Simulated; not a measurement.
A 64-atom cell of Si on the Ti site in rock-salt TiN, charge 0, off equilibrium (a step of a relaxation). These are PBE, PAW (plane waves to 420 eV) values and carry that method's errors. 4×4×4 shifted k-points, no spin polarisation. The relaxation began from host sites. No random moves were made, so the site's symmetry is held.

```
64
Lattice="8.494 0.000 0.000 0.000 8.494 0.000 0.000 0.000 8.494" Properties=species:S:1:pos:R:3 pbc="T T T"
Si     0.000     0.000     0.000
Ti     0.000     2.142     2.142
Ti     2.142     0.000     2.142
Ti     2.142     2.142     0.000
N      0.000     0.000     1.874
N      0.000     1.874     0.000
N      1.874     0.000     0.000
N      2.119     2.119     2.119
Ti     0.000     0.000     4.247
Ti     0.000     2.142     6.352
Ti     2.142     0.000     6.352
Ti     2.113     2.113     4.247
N      0.000     0.000     6.619
N      0.000     2.112     4.247
N      2.112     0.000     4.247
N      2.119     2.119     6.375
Ti     0.000     4.247     0.000
Ti     0.000     6.352     2.142
Ti     2.113     4.247     2.113
Ti     2.142     6.352     0.000
N      0.000     4.247     2.112
N      0.000     6.619     0.000
N      2.112     4.247     0.000
N      2.119     6.375     2.119
Ti     0.000     4.247     4.247
Ti     0.000     6.352     6.352
Ti     2.113     4.247     6.381
Ti     2.113     6.381     4.247
N      0.000     4.247     6.381
N      0.000     6.381     4.247
N      2.129     4.247     4.247
N      2.119     6.375     6.375
Ti     4.247     0.000     0.000
Ti     4.247     2.113     2.113
Ti     6.352     0.000     2.142
Ti     6.352     2.142     0.000
N      4.247     0.000     2.112
N      4.247     2.112     0.000
N      6.619     0.000     0.000
N      6.375     2.119     2.119
Ti     4.247     0.000     4.247
Ti     4.247     2.113     6.381
Ti     6.352     0.000     6.352
Ti     6.381     2.113     4.247
N      4.247     0.000     6.381
N      4.247     2.129     4.247
N      6.381     0.000     4.247
N      6.375     2.119     6.375
Ti     4.247     4.247     0.000
Ti     4.247     6.381     2.113
Ti     6.381     4.247     2.113
Ti     6.352     6.352     0.000
N      4.247     4.247     2.129
N      4.247     6.381     0.000
N      6.381     4.247     0.000
N      6.375     6.375     2.119
Ti     4.247     4.247     4.247
Ti     4.247     6.381     6.381
Ti     6.381     4.247     6.381
Ti     6.381     6.381     4.247
N      4.247     4.247     6.364
N      4.247     6.364     4.247
N      6.364     4.247     4.247
N      6.375     6.375     6.375
```

Q: Which atoms (counted from 1) feel the largest forces, and how much energy is released by the end of this relaxation?

A: 
```json
[
 {"atom": "N6", "Fx": "0.00", "Fy": "1.79", "Fz": "0.00", "size (eV/Å)": "1.79"},
 {"atom": "N7", "Fx": "1.79", "Fy": "0.00", "Fz": "0.00", "size (eV/Å)": "1.79"},
 {"atom": "N5", "Fx": "0.00", "Fy": "0.00", "Fz": "1.79", "size (eV/Å)": "1.79"},
 {"atom": "N13", "Fx": "0.00", "Fy": "0.00", "Fz": "-1.79", "size (eV/Å)": "1.79"},
 {"atom": "N22", "Fx": "0.00", "Fy": "-1.79", "Fz": "0.00", "size (eV/Å)": "1.79"},
 {"atom": "N39", "Fx": "-1.79", "Fy": "0.00", "Fz": "0.00", "size (eV/Å)": "1.79"}
]
```
Relaxation lowers the energy by 0.48 eV.
